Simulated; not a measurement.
## H on the 1x1 (111) surface of fcc Pd, one in a 2x2 cell, started at the site 'bridge Pd-Pd (span 2.8 Å)'

All values below come from PBE (plane waves to 420 eV, PAW).

Model: 17-atom slab, 6.8 Å thick at the start under the adsorbate (thin: gaps and levels are the slab's own), 6x6x1 mesh, Fermi-Dirac 0.1 eV, dipole correction, 8 atoms held, the rest relaxed; start symmetry kept, larger cells not searched; no spin, no spin-orbit, no U, no dispersion correction. At the end it is bonded to 3 Pd. In PBE it is, or lies within 0.03 eV of, the lowest of the starts that converged.

| Item | Value |
|---|---|
| adsorption energy against ½ H2(g) | -0.62 eV |
| work function of the top face | 5.32 eV |
| change of the work function | 0.084 eV |
| change of the step from the bottom to the top vacuum level, against the clean slab | 0.086 eV |
| energy released by relaxation | 0.17 eV |
| height of the binding atom over the mean of the host atoms within 0.3 Å of the top one | 0.799 Å |
| nearest host atoms of the binding atom | Pd at 1.81 Å, Pd at 1.81 Å, Pd at 1.81 Å |
| largest move of a host atom | 0.04 Å |
| note | the adsorbate left its starting site by 0.8 Å |
| cost | about 9 core-minutes (a rough figure) |

A negative adsorption energy means that the adsorbate is more stable on the surface than in its reference.
